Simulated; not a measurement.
Cell and atoms of amorphous Si28C16N24RuH8:

```xyz
77
Lattice="9.8674 0.0000 0.0000 0.0000 9.8674 0.0000 0.0000 0.0000 9.8674" Properties=species:S:1:pos:R:3 pbc="T T T"
Si     3.3053     9.5543     0.4171
Si     6.7722     2.3188     2.6800
Si     6.4000     6.0374     4.1215
Si     9.7268     7.8216     8.5376
Si     3.9621     2.3773     1.3123
Si     8.8002     3.1488     1.0349
Si     2.1096     2.7417     6.7116
Si     3.8480     8.0845     5.0669
Si     3.9270     4.7340     6.6710
Si     4.6729     1.2198     4.2824
Si     3.2304     7.5415     7.9312
Si     4.8834     8.6392     2.5092
Si     3.9225     6.5464     0.8556
Si     7.1695     4.5824     2.3263
Si     9.7584     9.8606     3.7516
Si     6.1668     6.3505     7.2493
Si     2.9159     3.7950     9.5842
Si     1.0382     4.8930     0.9593
Si     6.0251     2.3864     6.4157
Si     3.3262     0.5294     6.7638
Si     0.9695     7.7271     5.9624
Si     0.5315     9.2872     1.1030
Si     7.6992     4.9985     0.0819
Si     7.9137     4.3156     7.0676
Si     9.2048     6.6628     0.7426
Si     0.8101     1.0066     8.8558
Si     6.7588     9.1342     5.1026
Si     7.7846     8.1818     2.2568
C      8.6026     9.5797     5.1907
C      1.6565     5.4754     5.0998
C      0.3799     3.3109     6.1672
C      9.2000     8.5649     6.0996
C      6.9107     8.1059     6.9227
C      8.4412     7.9880     7.0773
C      5.4913     4.0831     6.0249
C      2.7725     4.7622     5.1791
C      1.4063     8.7051     3.6953
C      5.1010     1.4443     8.7513
C      0.7568     1.6149     4.3330
C      4.5736     6.5759     3.9583
C      1.9060     8.9601     2.4456
C      0.0014     2.6484     4.9920
C      4.6652     0.9363     0.1319
C      3.0877     1.6664     5.2626
N      9.5909     4.2104     6.9021
N      3.8323     8.7287     6.7808
N      6.1380     1.1390     5.2284
N      4.3792     6.2675     7.4095
N      6.5590     5.1951     5.8619
N      1.8112     0.5340     0.3167
N      2.1453     8.4171     4.8547
N      2.6749     5.3968     0.4991
N      7.4415     2.6605     7.3015
N      4.8948     9.2392     4.2044
N      0.6609     6.1517     5.1858
N      3.2540     9.2848     2.1088
N      3.4796     7.9403     9.6299
N      9.7082     9.4019     9.2583
N      7.1822     5.3421     8.2984
N      4.7790     1.4803     7.5237
N      1.8660     1.1227     7.4797
N      4.3354     6.9382     2.5758
N      9.0075     9.4551     2.2273
N      1.4692     7.4772     7.6250
N      2.9925     3.8038     7.8340
N      4.9304     2.0386     2.7461
N      2.0283     1.2761     4.4069
N      7.1717     7.6606     3.8550
Ru     1.2500     2.5710     0.8337
H      5.1842     6.0197     0.2874
H      8.2199     2.0026     7.3215
H      8.6382     0.6742     5.7314
H      2.4641     2.3638     2.1379
H      3.2402     4.4126     4.2609
H      6.4506     8.7661     7.6802
H      8.8668     2.8422     4.5773
H      5.5498     0.6043     0.7143
```

All values below come from PBE, scalar-relativistic without spin-orbit coupling (plane waves to 420 eV, PAW). In the spin-polarised cell the level spacing at the Fermi energy can part levels of unlike spin.

The cell was made by melting and quenching with the CHGNet potential and then relaxed with DFT. N atoms were pushed apart under 1.9 Å during the dynamics, to hinder bonds among them. The hot cell started wider than the set density and was brought back towards it in steps. It is the lowest in DFT energy of 2 quenches. It is a model cell: composition and starting density were chosen by hand, and all elements were melted together. No dispersion term was used. Its density started from a set value of 2.46 and ended at 2.46 g/cm³. The quench (nominally 630 K/ps over its main leg) was far faster than any real one, so the model tends to hold more defects than a real film. Values belong to this one cell and scatter from quench to quench. The volume was held where the preparation left it, at a PBE pressure of -1.8 GPa (tension). Stress components on the final sampling reach 3.8 GPa. On a 2×2×2 Γ-centred mesh force components of up to 0.37 eV/Å stay, since the relaxation ran on the zone centre alone.

Cut-offs for bonds: Si-Si 2.60 Å, Si-C 2.19 Å, Si-N 2.22 Å, Si-Ru 2.83 Å, Si-H 1.70 Å, C-C 1.78 Å, C-N 1.72 Å, C-Ru 2.44 Å, C-H 1.32 Å, N-N 1.70 Å, N-Ru 2.39 Å, N-H 1.22 Å, Ru-Ru 3.21 Å, Ru-H 1.95 Å, H-H 0.90 Å. Two cations that share two anions don't count as bonded, nor two that share one unless they lie closer than Si-Si 2.38 Å, Si-C 2.00 Å, Si-Ru 2.75 Å, C-C 1.63 Å, C-Ru 2.38 Å, Ru-Ru 3.12 Å.

Task: Give the coordination numbers, mean bond lengths and angles.

Result: 
```json
{
 "Mean coordination of Si": "3.82 (1 with 2, 4 with 3, 22 with 4, 1 with 5)",
 "Mean coordination of C": "3.12 (2 with 2, 10 with 3, 4 with 4)",
 "Mean coordination of N": "3.00 (3 with 2, 18 with 3, 3 with 4)",
 "Mean coordination of Ru": "7.00 (1 with 7)",
 "Mean coordination of H": "1.00 (8 with 1)",
 "Mean Si-N bond": "1.798 Å (spread 0.076 Å, 61 counted)",
 "Mean Si-Si bond": "2.417 Å (spread 0.080 Å, 10 counted)",
 "Mean Si-C bond": "1.922 Å (spread 0.070 Å, 20 counted)",
 "Mean C-C bond": "1.419 Å (spread 0.066 Å, 8 counted)",
 "Bond angle at Si": "mean 108.4°, spread 18.3°",
 "Bond angle at C": "mean 115.6°, spread 14.3°",
 "Bond angle at N": "mean 115.8°, spread 15.1°",
 "Bond angle at Ru": "mean 98.3°, spread 34.0°"
}
```
